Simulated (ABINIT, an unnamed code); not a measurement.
An ABINIT input for a self-consistent single point of ZnCo2 (P-3m1, 3 atoms in the cell) (DFT, LDA (PW92), plane waves, PAW (JTH v2.0 LDA PAW)):

```
# ZnCo2, JTH v2.0 LDA PAW
pp_dirpath "./"
pseudos "Zn.LDA_PW-JTH.xml, Co.LDA_PW-JTH.xml"
acell 3*1.0 Angstrom
rprim
         2.5872696845    0.0000000732    0.0000000000
        -1.2936349057    2.2406412366    0.0000000000
         0.0000000000    0.0000000000    6.2498990000
natom 3
ntypat 2
znucl 30 27
typat 1 2 2
xcart
         0.0000000000    0.0000000000    0.0000000000
        -0.0000000799    2.8227989000    7.7155089743
         2.4446155172    1.4113995191    4.0950884422
ecut 816 eV
pawecutdg 1633 eV
pawxcdev 0
nsppol 2
spinat
      0 0 0
      0 0 3
      0 0 3
occopt 7
tsmear 0.1 eV
nband 34
kptopt 1
ngkpt 10 10 4
nshiftk 1
shiftk 0 0 0
nstep 50
tolvrs 1.0e-10
prtwf 0
prtden 0
enunit 2
```

**Question.** Write the same calculation as an input for the unnamed code.

**Answer.** One input that does it (others would too):

Unnamed-code input:
```yaml
crystal:
  lattice:
    - [2.587270, 0.000000, 0.000000]
    - [-1.293635, 2.240641, 0.000000]
    - [0.000000, 0.000000, 6.249899]
  atoms:
    - { symbol: Zn, position: [0.000000, 0.000000, 0.000000] }
    - { symbol: Co, position: [0.333333, 0.666667, 0.653270], spin: 3.0 }
    - { symbol: Co, position: [0.666667, 0.333333, 0.346730], spin: 3.0 }
kpoints:
  mp_grid: { grid: [10, 10, 4] }
hamiltonian:
  xc: lda
  pseudopotentials: { paw: { folder: ./paw }, kind: paw }
magnetization:
  spin_polarized: true
scf:
  occupations: { method: gaussian, width: 0.1 }
output:
  forces: true
  eigenvalues: true
  stress: true
```

Basis, cutoffs, solver keys and any potentials are the target program's own. This input uses DFT, LDA (PW92), plane waves, PAW files made with PBE. LDA parametrisations can differ slightly between programs.

The starting cell comes from a database of computed structures (which also holds hypothetical and non-ambient phases and stackings), without a prior relaxation at this level. Its lattice was rescaled by a random factor within 2.5 % of one.
